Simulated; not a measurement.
A structure of rock-salt MgO (1 1 0) on 3C silicon carbide (1 1 0) (film strained to the substrate, faces as cut) off equilibrium:

```
CELL_PARAMETERS angstrom
      3.09713     0.00000     0.06505
      3.09713     4.38000     0.06756
     -0.91708     0.01496    27.36425
ATOMIC_POSITIONS crystal
  C  0.07067 0.23502 0.02488
  C  0.06737 0.74930 0.08281
  C  0.08357 0.24709 0.13927
  C  0.09568 0.74758 0.19586
  C  0.10250 0.24742 0.25241
  C  0.10192 0.74745 0.30889
  C  0.09663 0.24717 0.36548
  C  0.09071 0.74595 0.42195
  C  0.08125 0.24789 0.47851
  C  0.08707 0.73314 0.53613
  Si 0.31451 0.00241 0.08224
  Si 0.32224 0.48431 0.02999
  Si 0.34560 0.99766 0.19587
  Si 0.33467 0.49637 0.13981
  Si 0.35210 0.99719 0.30891
  Si 0.35283 0.49715 0.25247
  Si 0.34168 0.99539 0.42154
  Si 0.34681 0.49715 0.36542
  Si 0.33747 0.98356 0.53139
  Si 0.32838 0.50095 0.47899
  Mg 0.71605 0.08511 0.64407
  Mg 0.72531 0.57208 0.59200
  Mg 0.70485 0.08765 0.75313
  Mg 0.70662 0.58763 0.70005
  Mg 0.70570 0.08766 0.86128
  Mg 0.70491 0.58788 0.80820
  Mg 0.72595 0.07201 0.96943
  Mg 0.70932 0.58470 0.91728
  O  0.18793 0.11901 0.59359
  O  0.20577 0.59048 0.64683
  O  0.20529 0.08757 0.69937
  O  0.20502 0.58767 0.75398
  O  0.20461 0.08771 0.80726
  O  0.20627 0.58734 0.86188
  O  0.20473 0.08994 0.91453
  O  0.17963 0.61871 0.96762
```

Level of theory: PBE (plane waves to 420 eV, PAW). Spin–orbit coupling is left out; the runs are not spin-polarised. Its k-point mesh 9×5×1, Fermi–Dirac width 0.05 eV.

**Question.** What forces act on the atoms (eV/Å, in the order given), and what is the pressure?

**Answer.** 
```tsv
atom	Fx	Fy	Fz
C1	0.023	0.505	1.325
C2	0.044	0.229	0.071
C3	0.000	0.000	0.266
C4	-0.060	0.026	0.044
C5	-0.073	-0.009	0.030
C6	-0.053	-0.024	-0.029
C7	-0.009	0.017	-0.064
C8	0.031	0.019	-0.249
C9	0.009	0.251	-0.111
C10	0.025	0.605	-1.194
Si11	0.013	-0.304	-0.262
Si12	0.049	-0.127	-1.174
Si13	-0.063	0.016	-0.057
Si14	-0.027	0.000	-0.199
Si15	-0.050	-0.001	0.014
Si16	-0.081	0.016	-0.028
Si17	-0.034	-0.007	0.191
Si18	-0.031	0.021	0.069
Si19	-0.032	-0.170	1.090
Si20	-0.059	-0.308	0.248
Mg21	0.022	0.023	0.471
Mg22	0.065	-0.273	1.088
Mg23	0.004	0.002	0.078
Mg24	0.009	0.007	0.130
Mg25	0.000	0.002	-0.121
Mg26	-0.001	-0.007	-0.083
Mg27	0.040	-0.254	-1.092
Mg28	0.023	0.034	-0.473
O29	0.120	-0.241	-1.243
O30	0.015	0.052	-0.316
O31	0.038	0.018	-0.244
O32	0.006	-0.001	-0.026
O33	0.012	-0.007	0.040
O34	-0.003	0.019	0.257
O35	0.014	0.064	0.295
O36	0.010	-0.192	1.255
```

Pressure: -0.99 GPa.
